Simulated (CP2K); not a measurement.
Input and output of a self-consistent single point for KCaF₃ (P4mm, 5 atoms in the cell) (CP2K).

Method of the run: CP2K 2026.2 with PBEsol, GPW, DZVP-MOLOPT-SR-GTH basis, GTH-PBE potentials (GTH_POTENTIALS).

```
KCaF3
1.0
    4.46828     0.00000     0.00000
    0.00000     4.46828     0.00000
    0.00000     0.00000     4.46828
K Ca F
1 1 3
Direct
  0.50000   0.50000   0.51119
  0.00000   0.00000   0.00000
  0.00000   0.50000   0.00000
  0.50000   0.00000   0.00000
  0.00000   0.00000   0.50000
```

Reference input (self-consistent single point, DFT PBEsol, GPW, DZVP-MOLOPT-SR-GTH basis, GTH-PBE potentials (GTH_POTENTIALS)): CUTOFF = 550 Ry; REL_CUTOFF = 50 Ry; KPOINTS/SCHEME = MONKHORST-PACK 3 3 3; XC_FUNCTIONAL = PBE:PBESOL; K/BASIS_SET = DZVP-MOLOPT-SR-GTH-q9; K/POTENTIAL = GTH-PBE-q9; Ca/BASIS_SET = DZVP-MOLOPT-SR-GTH-q10; Ca/POTENTIAL = GTH-PBE-q10; F/BASIS_SET = DZVP-MOLOPT-SR-GTH-q7; F/POTENTIAL = GTH-PBE-q7; METHOD = GPW; EPS_DEFAULT = 1e-10. This run's input differs from it in these lines:

```diff
@@ -22,3 +22,3 @@
       SCF_GUESS ATOMIC
-      EPS_SCF 1E-7
+      EPS_SCF 0.01
       MAX_SCF 100
```

The program printed (abridged):

```
 SCF WAVEFUNCTION OPTIMIZATION

  Step     Update method      Time    Convergence         Total energy    Change
     1 NoMix/Diag. 0.20E+00      -     2.05935896      -137.6814368999 -1.38E+02
     2 Broy./Diag. 0.20E+00      -     0.04499879      -133.3961842936  4.29E+00
     3 Broy./Diag. 0.20E+00      -     0.04456930      -136.1935622146 -2.80E+00
     4 Broy./Diag. 0.20E+00      -     0.02933027      -137.7330959349 -1.54E+00
     5 Broy./Diag. 0.20E+00      -     0.02329683      -137.3192455705  4.14E-01
     6 Broy./Diag. 0.20E+00      -     0.00359145      -137.7134311435 -3.94E-01
  *** SCF run converged in     6 steps ***

  Overlap energy of the core charge distribution:               0.00000000000000
  Self energy of the core charge distribution:               -322.39349139203688
  Core Hamiltonian energy:                                     84.71135096182299
  Hartree energy:                                             123.24211668012981
  Exchange-correlation energy:                                -23.27340739337740

  Total energy:                                              -137.71343114346149

                     Mulliken Population Analysis

 #  Atom  Element  Kind  Atomic population                           Net charge
       1     K        1          8.092153                              0.907847
       2     Ca       2          8.958152                              1.041848
   [... lines left out ...]

 STRESS| Analytical stress tensor [bar]
 STRESS|                        x                   y                   z
 STRESS|      x       -1.07078655608E+04   6.15338471360E-04   5.72213892103E-04
 STRESS|      y        6.15338471360E-04  -1.07078438251E+04   5.72215118394E-04
 STRESS|      z        5.72213892103E-04   5.72215118394E-04  -1.07245247904E+04
 STRESS| 1/3 Trace                                            -1.07134113921E+04
```

The run converged in 6 iterations. Against the reference run the final energy that CP2K reports after the SCF cycle (-137.71673 hartree, not in the lines above) is nearly the same (within 1 meV/atom), though the total energy printed above, -137.71343 hartree, is visibly higher than the reference's -137.71674. The pressure moves little (-1.05 to -1.07 GPa), the largest force goes from 0.123 to 0.145 eV/Å and the gap on the mesh hardly changes (6.217 to 6.225 eV).

The starting cell comes from a database of computed structures (which also holds hypothetical and non-ambient phases and stackings), without a prior relaxation at this level. Its lattice was rescaled by up to half a per cent. One atom was moved a little off its site on purpose. Values carry the incompleteness of an atom-centred basis. The potentials were made for another functional than the one used.
